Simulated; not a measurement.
Base system: Sn (space group I4_1/amd, No. 141).

```cif
data_Sn4
_chemical_formula_sum 'Sn4'
_space_group_name_H-M_alt 'I41/amd :1'
_space_group_IT_number 141
_space_group_name_Hall 'I 4bw 2bw -1bw'
_cell_length_a 5.94700
_cell_length_b 5.94700
_cell_length_c 3.21230
_cell_angle_alpha 90.000
_cell_angle_beta 90.000
_cell_angle_gamma 90.000
loop_
_atom_site_label
_atom_site_type_symbol
_atom_site_symmetry_multiplicity
_atom_site_Wyckoff_symbol
_atom_site_fract_x
_atom_site_fract_y
_atom_site_fract_z
_atom_site_occupancy
Sn1 Sn 4 a 0.00000 0.00000 0.00000 1
```
(The calculation used a cell of 2 atoms; values per cell refer to that cell.)

The other end (x = 1) is Cd (space group I4_1/amd, No. 141; a hypothetical phase, not in the database extracts checked): 25.81 Å³/atom, gap zero; this end may not be an ambient phase.

Method: DFT with PBE, PAW potentials and a 420 eV plane-wave cutoff, no spin-orbit coupling.

Cd replaces a fraction x of Sn; each row is one arrangement (x, atoms in the cell, starting space group or random), fully relaxed.

One change was made to it. Results:

| quantity | base | after |
|---|---|---|
| shortest interatomic distance | 5.820 bohr | 5.645 bohr |
| deviation of the volume from the linear (Vegard-type) interpolation | – | -2.4 % |

**Question.** Which of these changes matches the shifts?
A. x(Cd) = 0.75, 8 atoms, C2/m
B. x(Cd) = 0.875, 8 atoms, Amm2
C. x(Cd) = 0.25, 8 atoms, C2/m (arrangement B)
D. x(Cd) = 0.5, 6 atoms, Cm

**Answer.** D, x(Cd) = 0.5, 6 atoms, Cm. For comparison, the shortest interatomic distance in the other runs: x(Cd) = 0.25, 8 atoms, C2/m (arrangement B) gives 5.692 bohr; x(Cd) = 0.875, 8 atoms, Amm2 gives 5.564 bohr; x(Cd) = 0.75, 8 atoms, C2/m gives 5.568 bohr.

Each cell is one ordered arrangement of few atoms, which overstates ordering effects compared with a random alloy. Whether these cells are dynamically stable was not tested. Under x(Cd) = 0.5, 6 atoms, Cm and x(Cd) = 0.75, 8 atoms, C2/m the cell changed shape so far that it is another structure.
